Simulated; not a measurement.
Consider a 12-atom supercell of Ba in the bcc (W type) structure (space group Im-3m, No. 229; a = 5.020 Å) at its relaxed geometry.

Method: plane-wave PAW DFT at the PBE level (unnamed code 420 eV), no spin-orbit coupling.

One neutral defect a cell, atoms relaxed at fixed cell.

One change was made to it. Results:

```tsv
quantity	base	after
largest displacement of a host atom from its site in the perfect cell	–	0.02 Å
pressure	0.0 GPa	-0.1 GPa
```

Q: Name the change that was made.
A. Ba interstitial (started 2.54 Å from the nearest host atom)
B. H interstitial (started 2.65 Å from the nearest host atom), symmetric start
C. Sr on a Ba site

A: C, Sr on a Ba site. For comparison, the largest displacement of a host atom from its site in the perfect cell in the other runs: Ba interstitial (started 2.54 Å from the nearest host atom) gives 1.56 Å; H interstitial (started 2.65 Å from the nearest host atom), symmetric start gives 0.21 Å.

The cell is small, so the values are those of an ordered compound at a high defect concentration; dilute-limit values will differ. Defects with a symmetric start kept the site's symmetry and may sit on a saddle; the others started slightly shaken. The final runs are not spin-polarised.
